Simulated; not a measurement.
Defect: interstitial K in beta Ga2O3, charge state +1. The step: several atoms move together, K the farthest; the atom moves 3.29 Å along (-0.13, 0.00, -0.55) of the unit cell; the moving atom starts with neighbours 2 Ga at 2.62, Ga at 2.74, Ga at 2.81; O at 2.21, 2 O at 2.33, 2 O at 2.58, O at 2.73 Å and ends with Ga at 2.63; O at 2.25, 2 O at 2.34, O at 2.55, 2 O at 2.64, O at 2.88 Å. DFT values are from the program (plane-wave PAW, 420 eV unless said) in a cell of 120 host sites, spin-restricted, static, with no finite-size correction. The charge state is imposed; whether it is stable for some Fermi level was not computed. Sites that were not tried may lie lower. For the PBE band: the saddle point's order was not checked, and it lies on a symmetry element of the cell, where a band can be held.

```tsv
Level	Forward barrier (eV)	Cost of the band or of the saddle's single point
CHGNet universal potential (has no charge state), its own band	2.27	-
PBE, the Γ point alone, band relaxed	2.72	roughly 40 core-minutes
PBE, a 2×2×2 k-point mesh shifted by half a step, same geometries	2.64	about 7 core-minutes (a rough figure)
r2SCAN at 500 eV, the Γ point alone, same geometries	(withheld)	around 110 core-seconds (rough)
```

Task: What belongs in the gaps?

Result: 
- r2SCAN at 500 eV, the Γ point alone, same geometries, Forward barrier (eV): 2.70

The program is a first-principles code.
